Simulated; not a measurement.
The reference is ZrO2 (space group Pca2_1, No. 29; a = 5.257 Å, b = 5.050 Å, c = 5.071 Å). Axes: x, y, z lie along a, b, c of the conventional cell.

Structures relaxed with PBEsol/PAW, no spin-orbit coupling, earlier PAW set.

Base:

Simulated powder pattern, Cu Kα1, λ = 1.54056 Å (kinematic, ideal powder, no thermal factors, no anomalous dispersion; the 10 strongest lines at most, above 2 %, up to 2θ = 90°):

```json
[
 {"2θ (°)": "30.19", "I/Imax (%)": "100", "hkl": "(111)"},
 {"2θ (°)": "34.08", "I/Imax (%)": "11", "hkl": "(200)"},
 {"2θ (°)": "35.38", "I/Imax (%)": "12", "hkl": "(002)"},
 {"2θ (°)": "35.52", "I/Imax (%)": "9.0", "hkl": "(020)"},
 {"2θ (°)": "49.94", "I/Imax (%)": "16", "hkl": "(202)"},
 {"2θ (°)": "50.05", "I/Imax (%)": "15", "hkl": "(220)"},
 {"2θ (°)": "51.00", "I/Imax (%)": "17", "hkl": "(022)"},
 {"2θ (°)": "58.61", "I/Imax (%)": "12", "hkl": "(311)"},
 {"2θ (°)": "60.32", "I/Imax (%)": "16", "hkl": "(113)"},
 {"2θ (°)": "60.52", "I/Imax (%)": "15", "hkl": "(131)"}
]
```

The change: tensile biaxial strain of 4.90 % in the plane normal to [001], as in epitaxy on a mismatched substrate; the out-of-plane cell vector and the atoms relax.

Problem. How do the reflections move or split?

Solution. 
Simulated powder pattern, Cu Kα1, λ = 1.54056 Å (kinematic, ideal powder, no thermal factors, no anomalous dispersion; the 10 strongest lines at most, above 2 %, up to 2θ = 90°):

```
2θ (°)  I/Imax (%)    hkl
------  ----------  -----
29.49          100  (111)
32.44           12  (200)
33.81          8.5  (020)
36.21          9.0  (002)
47.56           16  (220)
49.40           14  (202)
50.38           17  (022)
56.07           12  (311)
57.85           16  (131)
61.05           14  (113)
```

The indices refer to the base's conventional cell; one index is shown for lines that coincide.

No phonon test of stability was made. This is not the structure that ZrO2 has at room temperature and ambient pressure.
